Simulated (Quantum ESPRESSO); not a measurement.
**Input and output of a self-consistent single point for WF₅ (Cmcm, 12 atoms in the cell) (Quantum ESPRESSO)**

Level of theory: PBEsol+U, GBRV 1.5 ultrasoft (PBESOL) pseudopotentials (plane waves; Quantum ESPRESSO).

The input file:

```fortran
&CONTROL
   calculation = 'scf',
   prefix = 'pwscf',
   outdir = './tmp/',
   pseudo_dir = './',
   tprnfor = .true.,
   tstress = .true.,
/
&SYSTEM
   ibrav = 0,
   nat = 12,
   ntyp = 2,
   ecutwfc = 40,
   ecutrho = 320,
   occupations = 'smearing',
   smearing = 'gaussian',
   degauss = 0.0036749,
   nspin = 2,
   starting_magnetization(1) = 0.071,
/
&ELECTRONS
   conv_thr = 1.0d-9,
   mixing_beta = 0.4,
/
ATOMIC_SPECIES
W    183.8400  w_pbesol_v1.2.uspp.F.UPF
F     18.9984  f_pbesol_v1.4.uspp.F.UPF
CELL_PARAMETERS {angstrom}
   1.825053000    -5.595857000     0.000000000
   1.825053000     5.595857000     0.000000000
   0.000000000     0.000000000     8.674448000
ATOMIC_POSITIONS {crystal}
W     0.500000000    0.500000000    0.000000000
W     0.500000000    0.500000000    0.500000000
F     0.521620000    0.478380000    0.750000000
F     0.478380000    0.521620000    0.250000000
F     0.923740000    0.076260000    0.084850000
F     0.076260000    0.923740000    0.915150000
F     0.076260000    0.923740000    0.584850000
F     0.923740000    0.076260000    0.415150000
F     0.659450000    0.340550000    0.414250000
F     0.340550000    0.659450000    0.585750000
F     0.340550000    0.659450000    0.914250000
F     0.659450000    0.340550000    0.085750000
K_POINTS {automatic}
4 4 2  0 0 0
HUBBARD {ortho-atomic}
U W-5d 6.2
```

Log, with long lists cut:

```
     Message from routine setup:
     using ibrav=0 with symmetry is DISCOURAGED, use correct ibrav instead
     G-vector sticks info
     --------------------
     sticks:   dense  smooth     PW     G-vecs:    dense   smooth      PW
     Sum        1859     923    303               115715    40873    7675

     bravais-lattice index     =            0
     lattice parameter (alat)  =      11.1228  a.u.
     unit-cell volume          =    1195.6678 (a.u.)^3
     number of atoms/cell      =           12
     number of atomic types    =            2
     number of electrons       =        98.00
     number of Kohn-Sham states=           59
     kinetic-energy cutoff     =      40.0000  Ry
     charge density cutoff     =     320.0000  Ry
     scf convergence threshold =      1.0E-09
     mixing beta               =       0.4000
     number of iterations used =            8  plain     mixing
     Exchange-correlation= SLA  PW   PSX  PSC
                           (   1   4  10   8   0   0   0)
     Hubbard projectors: ortho-atomic
     Hubbard parameters of DFT+U (Dudarev formulation) in eV:
     U(W-5d) =  6.2000

     crystal axes: (cart. coord. in units of alat)
               a(1) = (   0.310069  -0.950714   0.000000 )
               a(2) = (   0.310069   0.950714   0.000000 )
               a(3) = (   0.000000   0.000000   1.473754 )

     reciprocal axes: (cart. coord. in units 2 pi/alat)
               b(1) = (  1.612543 -0.525921  0.000000 )
               b(2) = (  1.612543  0.525921 -0.000000 )
               b(3) = ( -0.000000  0.000000  0.678539 )

     ./w_pbesol_v1.2.uspp.F.UPF
     Pseudo is Ultrasoft + core correction, Zval = 14.0
     Using radial grid of  923 points,  8 beta functions with:
     Q(r) pseudized with  6 coefficients,  rinner =    1.350   1.350   1.350
                                                       1.350   1.350   1.350
   [... lines left out ...]
   [... 11 lines left out ...]

     Dense  grid:   115715 G-vectors     FFT dimensions: (  64,  64,  96)

     Smooth grid:    40873 G-vectors     FFT dimensions: (  45,  45,  72)

     Initial potential from superposition of free atoms

     starting charge      97.7994, renormalised to      98.0000

     negative rho (up, down):  6.567E-02 5.692E-02

     STARTING HUBBARD OCCUPATIONS:

     =================== HUBBARD OCCUPATIONS ===================
     ------------------------ ATOM    1 ------------------------
     Tr[ns(  1)] (up, down, total) =   3.90000  0.00000  3.90000
     Atomic magnetic moment for atom   1 =   3.90000
     SPIN  1
     eigenvalues:
       0.780  0.780  0.780  0.780  0.780
     SPIN  2
     eigenvalues:
       0.000  0.000  0.000  0.000  0.000
     ------------------------ ATOM    2 ------------------------
     Tr[ns(  2)] (up, down, total) =   3.90000  0.00000  3.90000
     Atomic magnetic moment for atom   2 =   3.90000
     SPIN  1
     eigenvalues:
       0.780  0.780  0.780  0.780  0.780
     SPIN  2
     eigenvalues:
       0.000  0.000  0.000  0.000  0.000

     Number of occupied Hubbard levels =    7.8000

     Atomic wfc used for Hubbard projectors are orthogonalized
     Self-consistent Calculation

     iteration #  1     ecut=    40.00 Ry     beta= 0.40
     Davidson diagonalization with overlap
     ethr =  1.00E-02,  avg # of iterations =  2.5

     =================== HUBBARD OCCUPATIONS ===================
     ------------------------ ATOM    1 ------------------------
     Tr[ns(  1)] (up, down, total) =   1.86772  0.52122  2.38894
     Atomic magnetic moment for atom   1 =   1.34650
     SPIN  1
     eigenvalues:
       0.216  0.229  0.271  0.469  0.683
     SPIN  2
     eigenvalues:
       0.060  0.066  0.114  0.116  0.164
     ------------------------ ATOM    2 ------------------------
     Tr[ns(  2)] (up, down, total) =   1.86772  0.52122  2.38894
     Atomic magnetic moment for atom   2 =   1.34650
     SPIN  1
     eigenvalues:
       0.216  0.229  0.271  0.469  0.683
     SPIN  2
     eigenvalues:
       0.060  0.066  0.114  0.116  0.164

     Number of occupied Hubbard levels =    4.7779

     negative rho (up, down):  6.500E-02 5.762E-02

     total energy              =    -801.81877289 Ry
   [... lines left out ...]

     total magnetization       =     2.00 Bohr mag/cell
     absolute magnetization    =     2.31 Bohr mag/cell

     iteration # 17     ecut=    40.00 Ry     beta= 0.40
     Davidson diagonalization with overlap
     ethr =  2.13E-12,  avg # of iterations =  2.3

     negative rho (up, down):  6.591E-02 6.081E-02

     Magnetic moment per site  (integrated on atomic sphere of radius R)
     atom   1 (R=0.135)  charge=  8.3006  magn=  0.4983
     atom   2 (R=0.135)  charge=  8.3006  magn=  0.4983
     atom   3 (R=0.135)  charge=  6.3640  magn= -0.0030
     atom   4 (R=0.135)  charge=  6.3640  magn= -0.0030
     atom   5 (R=0.135)  charge=  6.3564  magn= -0.0123
     atom   6 (R=0.135)  charge=  6.3564  magn= -0.0123
     atom   7 (R=0.135)  charge=  6.3564  magn= -0.0123
     atom   8 (R=0.135)  charge=  6.3564  magn= -0.0123
     atom   9 (R=0.135)  charge=  6.3380  magn=  0.0105
     atom  10 (R=0.135)  charge=  6.3380  magn=  0.0105
     atom  11 (R=0.135)  charge=  6.3380  magn=  0.0105
     atom  12 (R=0.135)  charge=  6.3380  magn=  0.0105
     End of self-consistent calculation

     =================== HUBBARD OCCUPATIONS ===================
     ------------------------ ATOM    1 ------------------------
     Tr[ns(  1)] (up, down, total) =   2.12799  1.15797  3.28596
     Atomic magnetic moment for atom   1 =   0.97001
     SPIN  1
     eigenvalues:
       0.240  0.279  0.280  0.346  0.983
     SPIN  2
     eigenvalues:
       0.144  0.201  0.246  0.246  0.321
     ------------------------ ATOM    2 ------------------------
     Tr[ns(  2)] (up, down, total) =   2.12799  1.15797  3.28596
     Atomic magnetic moment for atom   2 =   0.97001
     SPIN  1
     eigenvalues:
       0.240  0.279  0.280  0.346  0.983
     SPIN  2
     eigenvalues:
       0.144  0.201  0.246  0.246  0.321

     Number of occupied Hubbard levels =    6.5719

 ------ SPIN UP ------------

          k = 0.0000 0.0000 0.0000 (  5087 PWs)   bands (ev):

   -74.5612 -74.5608 -38.6979 -38.6979 -38.6966 -38.6833 -38.3116 -38.3089
   -20.8064 -20.5521 -19.8655 -19.5341 -19.3187 -19.0691 -19.0295 -19.0261
   -18.4735 -18.4710  -4.8567  -4.6773  -4.0401  -3.9031  -3.7221  -2.7303
    -2.7285  -2.5493  -2.4508  -2.2558  -2.1600  -1.5865  -1.3902  -1.1113
    -1.0536  -0.9799  -0.6490  -0.4326  -0.4323  -0.0036   0.0377   0.0534
     0.1923   0.2191   0.3862   0.4455   0.5965   0.6620   0.6626   0.7789
     1.6657   2.1170   4.1433   4.3990   4.9569   6.4571   6.9651   7.3111
     7.3118   8.4162   9.2254

          k = 0.0000 0.0000-0.3393 (  5078 PWs)   bands (ev):

   -74.5611 -74.5611 -38.6978 -38.6978 -38.6898 -38.6898 -38.3101 -38.3101
   -20.6941 -20.6941 -19.7066 -19.7066 -19.1969 -19.1969 -18.9997 -18.9997
   -18.4781 -18.4781  -4.6958  -4.6958  -3.9019  -3.9019  -3.3662  -3.3662
    -2.6418  -2.6418  -2.4867  -2.4867  -1.8837  -1.8837  -1.3669  -1.3669
    -0.7757  -0.7757  -0.6726  -0.6726  -0.0546  -0.0546   0.0644   0.0644
     0.1439   0.1439   0.3593   0.3593   0.4998   0.4998   0.7661   0.7661
     2.0142   2.0142   4.2676   4.2676   5.9611   5.9611   7.3104   7.3104
     7.4516   7.4516   9.7275

   [... 12 blocks of this kind left out ...]

 ------ SPIN DOWN ----------

   [... lines left out ...]
     the Fermi energy is     3.6081 ev
!    total energy              =    -802.72964984 Ry
     total magnetization       =     2.00 Bohr mag/cell
     absolute magnetization    =     2.31 Bohr mag/cell
   [... lines left out ...]

     Forces acting on atoms (cartesian axes, Ry/au):

     atom    1 type  1   force =    -0.00000000    0.00000000    0.00000000
     atom    2 type  1   force =     0.00000000    0.00000000   -0.00000000
     atom    3 type  2   force =     0.00000000    0.00852234    0.00000000
     atom    4 type  2   force =     0.00000000   -0.00852234   -0.00000000
     atom    5 type  2   force =    -0.00000000   -0.02530231   -0.01861988
     atom    6 type  2   force =    -0.00000000    0.02530231    0.01861988
     atom    7 type  2   force =     0.00000000    0.02530231   -0.01861988
     atom    8 type  2   force =     0.00000000   -0.02530231    0.01861988
     atom    9 type  2   force =     0.00000000    0.06434830    0.02323912
     atom   10 type  2   force =     0.00000000   -0.06434830   -0.02323912
     atom   11 type  2   force =    -0.00000000   -0.06434830    0.02323912
     atom   12 type  2   force =     0.00000000    0.06434830   -0.02323912

     Total force =     0.151049     Total SCF correction =     0.000012

     negative rho (up, down):  6.591E-02 6.081E-02
          total   stress  (Ry/bohr**3)                   (kbar)     P=     -119.56
  -0.00078052   0.00000000   0.00000000         -114.82        0.00        0.00
   0.00000000  -0.00090464   0.00000000            0.00     -133.08        0.00
   0.00000000   0.00000000  -0.00075314            0.00        0.00     -110.79

   JOB DONE.
```

The run converged in 17 iterations.

The starting cell comes from a database of computed structures (which also holds hypothetical and non-ambient phases and stackings), without a prior relaxation at this level. Its lattice was rescaled by a random factor within 2.5 % of one. The magnetic order is the one reached from the typed start; others were not searched systematically. With U or open f shells several self-consistent states can exist. With a pressure of about -12 GPa the cell is away from its equilibrium volume at this level. Forces in this geometry exceed 1 eV/Å.

Cost on one core of a shared machine: roughly 10 min.
